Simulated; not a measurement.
Start from CsPbBr$_{3}$ in the cubic perovskite structure (space group Pm-3m, No. 221; a = 6.0028 Å). Axes: x, y, z lie along the cube axes.

The values are results of PBE, spin-orbit coupling left out, not measurements.

For the base:

| Item | Result |
|---|---|
| Shortest interatomic distance | 300.1 pm |
| Valley order | R along ⟨111⟩ 1.78 eV |

It is then changed as follows: biaxial strain +0.50 %, plane normal [111], relaxed out of plane (Cartesian); in-plane vectors clamped, the third vector and the atoms free.

Question: Estimate the effect on the electron mass.

Answer: The electron mass comes out as 0.17 mₑ out of plane, 0.27 mₑ in plane (at R).

Question: Predict the new shortest interatomic distance.

Answer: The shortest interatomic distance goes up by 0.4 pm to 300.5 pm.

Question: What happens to the out-of-plane strain?

Answer: The out-of-plane strain is -0.64 %.

Question: Predict the new in-plane stress.

Answer: The mean in-plane stress (compression positive) amounts to -0.1 GPa.

Question: What happens to the valley order?

Answer: The valley order (the lowest conduction-band minima on the path, energy above the VBM, named in the base's zone) becomes R along [111] 1.77 eV; M along [110] 2.27 eV (base: R along ⟨111⟩ 1.78 eV).

Spin-orbit coupling, missing from the scalar runs, can matter with Pb. The levels and masses belong to the bands next to the band gap. Masses are band curvatures over ±0.01 Å⁻¹ around the edge. Stability against distortions was not tested. Many cubic perovskites are stable only at high temperature; tilts and polar distortions were not tested. This is not the structure that CsPbBr3 has at room temperature and ambient pressure.
